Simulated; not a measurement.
GaSe on PtSe2 (PtSe2 octahedral (1T); facing atoms over hollows or bridges; layers strained to one cell), space group P3m1.

The geometry comes from a PBE+D3(BJ) relaxation.

```xyz
7
Lattice="3.7067 0.0000 0.0000 -1.8534 3.2101 0.0000 0.0000 0.0000 28.5200" Properties=species:S:1:pos:R:3 pbc="T T T"
Se     1.8534     1.0700     9.0345
Pt     0.0000     0.0000    10.3612
Se     0.0000     2.1401    11.6797
Se     0.0000     0.0000    14.6546
Ga     1.8534     1.0700    15.8618
Ga     1.8534     1.0700    18.3040
Se     0.0000     0.0000    19.5142
```

All values below come from PBE+D3(BJ) with spin-orbit coupling (plane waves to 420 eV, PAW). PBE gaps are too small against experiment. Its k-point mesh 9×9×1, Fermi–Dirac width 0.01 eV. A dipole correction is on.

Problem. List the levels next to the gap at Γ of this 1×1 cell's zone, from the top of the valence band E_v (the highest valence level found on the k-point mesh; the table ends after a fixed count of bands, which can cut a degenerate set).

Solution. 
| band | E − E_v (eV) |
|---|---|
| v8 | -0.723 |
| v7 | -0.723 |
| v6 | -0.668 |
| v5 | -0.668 |
| v4 | -0.202 |
| v3 | -0.202 |
| v2 | -0.185 |
| v1 | -0.185 |
| c1 | 1.875 |
| c2 | 1.875 |
| c3 | 2.550 |
| c4 | 2.550 |
| c5 | 2.595 |
| c6 | 2.595 |
| c7 | 2.704 |
| c8 | 2.704 |
